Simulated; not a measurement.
Adsorption energy and surface dipole of O on the 1x1 (0001) surface of WC-type WN (cut with top plane W), one in a 1x1 cell, started at the site 'over N at depth 1.4 Å', worked from the runs' numbers; total energies count from the potentials' own zero.

Host crystal: WC-type WN, a metal or without a clear band gap (PBE).

Calculation: PBE (plane waves to 420 eV, PAW).

Slab: 8 atoms, 8.6 Å thick at the start under the adsorbate (thin: gaps and levels are the slab's own); k 12x12x1, smearing 0.1 eV, dipole-corrected; 3 atoms held, the rest relaxed; symmetry of the start imposed; no spin, no spin-orbit, no U, no dispersion correction. At the end it is bonded to 3 W. In PBE it is, or lies within 0.03 eV of, the lowest of the starts that converged.

```csv
quantity,value
slab with the adsorbate,-43258.145 eV
"clean slab, same cell and mesh",-42689.131 eV
"reference, ½ O2(g)",-564.968 eV
area of the cell,7.12 Å²
change of the step from the bottom to the top vacuum level,0.187 eV
```

**Question.** What is the adsorption energy against this reference?

**Answer.** E(slab + adsorbate) − E(slab) − E(reference) = -4.05 eV, so in this state the adsorbate is more stable than in the reference, at a coverage of 14.04 a nm².
